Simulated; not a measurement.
# How far PBE and r2SCAN part for PbSe, biaxial strain −3.51 %, plane normal [001], relaxed out of plane

Take PbSe in the rock salt structure (space group Fm-3m, No. 225; a = 6.2178 Å) as the base. Axes: x, y, z lie along the cube axes.

(Cell as relaxed with PBE.)

Levels (PAW): PBE (420 eV, spin-orbit coupling left out); r2SCAN (500 eV, spin-orbit coupling left out).

Each level relaxes its own structure.

```
base                      PBE    r2SCAN
-------------------  --------  --------
volume per atom      30.05 Å³  29.48 Å³
lattice parameter a   6.218 Å   6.178 Å
band gap              0.43 eV   0.67 eV
```

Perturbation: biaxial strain −3.51 %, plane normal [001], relaxed out of plane (Cartesian); in-plane vectors clamped, the third vector and the atoms free.

| quantity | PBE | r2SCAN |
|---|---|---|
| valley order (the lowest conduction-band minima on the path, energy above the VBM, named in the base's zone) | L along [1-1-1] 0.18 eV; a point along [1-10], about 0.6 Å⁻¹ from Γ 1.08 eV | ___ |
| energy relative to the base (free energy F) | +33 meV/atom | ___ |
| mean in-plane stress (compression positive) | +5.6 GPa | ___ |

Task: What does r2SCAN give?

Result: 
- valley order (the lowest conduction-band minima on the path, energy above the VBM, named in the base's zone), r2SCAN: L along [1-1-1] 0.38 eV; a point along [1-10], about 0.6 Å⁻¹ from Γ 1.31 eV
- energy relative to the base (free energy F), r2SCAN: +36 meV/atom
- mean in-plane stress (compression positive), r2SCAN: +6.1 GPa

Both order the valleys alike; PBE's energy relative to the base lies 2.8 meV/atom below r2SCAN's; PBE's in-plane stress lies 0.59 GPa below r2SCAN's. Neither level is exact; r2SCAN is the comparison here, not a measurement.

With Pb present, leaving out spin-orbit coupling can change the band edges. No phonon test of stability was made. The zero or small gap of PbSe under biaxial strain −3.51 %, plane normal [001], relaxed out of plane can change with the level of theory.
